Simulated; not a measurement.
Surface energy of the (110) surface of ceria in its 1x1 cell (cut with top plane Ce + 2 O, bottom plane Ce + 2 O), outermost plane spacing 1.93 Å in the ideal cut, worked from total energies, which count from the potentials' own zero.

Method: RPBE, at the PBE geometry (plane waves to 420 eV, PAW).

Model: 21-atom slab, Ce7O14, 11.6 Å thick at the start, 7x5x1 mesh, Fermi-Dirac 0.025 eV, dipole correction, single point; on the structure that PBE left under its start's symmetry; no spin, no spin-orbit, no U.

```
quantity                                               value
--------------------------------------------  --------------
slab, Ce7O14                                  -54100.6180 eV
bulk cell, CeO2, on the slab's in-plane mesh   -7728.9619 eV
area of one face                                   21.115 Å²
```

### Question
What surface energy follows, as the mean over the slab's two faces?

### Answer
the slab holds N = 7 bulk cells, so E(slab) − N·E(bulk) = 2.116 eV. Divided by 2A = 42.23 Å² this is 50.1 meV/Å², and with 1 eV/Å² = 16.02 J/m², γ = 0.80 J/m².
